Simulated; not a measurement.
**What holes 3.0×10^21 cm⁻³ does to GeSe**

Start from GeSe (space group Pnma, No. 62; a = 10.961 Å, b = 3.876 Å, c = 4.432 Å; layered, stacked along the Cartesian x axis).

Modification: 0.565 holes added to each cell, a density of 3.0×10^21 cm⁻³, with a uniform compensating background at fixed cell and a 300 K Fermi–Dirac width.

Level of theory: DFT with PBE-D3(BJ), PAW potentials and a 420 eV plane-wave cutoff, no spin-orbit coupling. Settings: 5×12×11 k-points, 0.0259 eV Fermi–Dirac smearing.

The gap between the host's bands rises by 0.054 eV, from 0.73 eV to 0.79 eV and the gap stays indirect: the valence-band maximum stays 67 % along Γ–Z, while the conduction-band minimum moves from 17 % along Γ–Z to Γ. The largest internal atomic displacement comes out as 0.016 Å and the Fermi level relative to the doped band's edge (positive inside the band; to 0.05 eV) comes out as +0.40 eV.

Cost of the whole job for the changed cell (relaxation, final SCF and bands): about 10 core-minutes (a rough figure).

Carriers are added with a uniform compensating background; total energy and stress of such cells depend on the potential's zero and are not compared; many-body gap narrowing is missing at this level. Stability against distortions was not tested. The D3 term's C6 switches between coordination references near this geometry, which can add small steps to energies.
